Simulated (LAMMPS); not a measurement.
Pressure dependence of liquid Si at 2190 K, started from the melt.

Computed with MD with a machine-learned potential, pair style snap, file Si_Zuo_JPCA2020.snap, run in LAMMPS.

```
P (GPa)   state                volume       coordination number  self-diffusion coefficient of Si (not corrected for cell size)          viscosity
-------  ------  --------------------  ------------------------  --------------------------------------------------------------  -----------------
0        liquid  19.83 ± 0.05 Å³/atom  7.15 (counted to 3.34 Å)                                       (3.6 ± 0.3) × 10^-4 cm²/s                  -
2        liquid  18.70 ± 0.02 Å³/atom  6.61 (counted to 3.18 Å)                                       (3.2 ± 0.1) × 10^-4 cm²/s  0.42 ± 0.05 mPa s
5        liquid  17.68 ± 0.02 Å³/atom  7.95 (counted to 3.30 Å)                                       (3.2 ± 0.2) × 10^-4 cm²/s  0.41 ± 0.02 mPa s
```

The coordination numbers are counted to different distances, so they don't compare directly: the dip at 2 GPa comes from the shorter cutoff (3.18 Å), not from the pressure.

Caution: a run this short can hold a crystal over, or a liquid under, the potential's own melting point, which these runs don't give.

Estimate the isothermal bulk modulus at zero pressure. A parabola P(ln V) through the three points gives −dP/d ln V = 24 GPa at zero pressure.

States go by the mean squared displacement: a species diffuses where it passes 1.5 Å², still rises and gives D over 1e-6 cm²/s; a crystal has left its structure where atoms lie 0.35 Å off their sites on average or a cubic box changes its shape by 3 %, or the axial ratios of another lie 8 % off the starting cell's, which the potential's own relaxation can also do.

Errors of D are the spread over four groups of atoms in one short run; a floor of about 5 %, a picked value, is safer.

Uncertainties are statistical and leave out the potential's own error.
